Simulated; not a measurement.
Starting structure for the (310) surface of bcc Nb in its 1x1 cell, outermost plane spacing 1.05 Å in the ideal cut.

```xyz
11
Lattice="3.3109 0.0000 0.0000 -1.6554 5.2350 0.0000 0.0000 0.0000 26.5000" Properties=species:S:1:pos:R:3 pbc="T T T"
Nb     1.6554     2.0940     8.0150
Nb     0.0000     4.1880     9.0620
Nb     0.0000     1.0470    10.1090
Nb     1.6554     3.1410    11.1560
Nb     1.6554     0.0000    12.2030
Nb     0.0000     2.0940    13.2500
Nb     1.6554     4.1880    14.2970
Nb     1.6554     1.0470    15.3440
Nb     0.0000     3.1410    16.3910
Nb     0.0000     0.0000    17.4380
Nb     1.6554     2.0940    18.4850
```

The numbers are results of PBE (plane waves to 420 eV, PAW), not measurements.

Set-up: 11 atoms, 10.5 Å thick at the start (thin: gaps and levels are the slab's own); mesh 12x7x1; 0.1 eV smearing; dipole correction on; all atoms relaxed; held to the part of the start's symmetry that mesh and held atoms allow; no spin, no spin-orbit, no U.

### Question
Which atoms move most when this structure relaxes, how far, and what energy is gained?

### Answer
the energy falls by 0.48 eV. Moves over a fifth of the largest (Å, atoms counted from 1):

```tsv
atom	Δx	Δy	Δz
Nb1	0.00	-0.10	0.23
Nb11	0.00	0.10	-0.23
Nb2	0.00	-0.14	-0.02
Nb10	0.00	0.14	0.02
```

Path of the relaxation:

```
step  E − E_final (eV)  largest force component (eV/Å)
----  ----------------  ------------------------------
1                0.485                           1.638
2                0.044                           0.269
3                0.013                           0.156
4                0.004                           0.055
5                0.001                           0.022
6                0.000                           0.020
7                0.000                           0.009
```
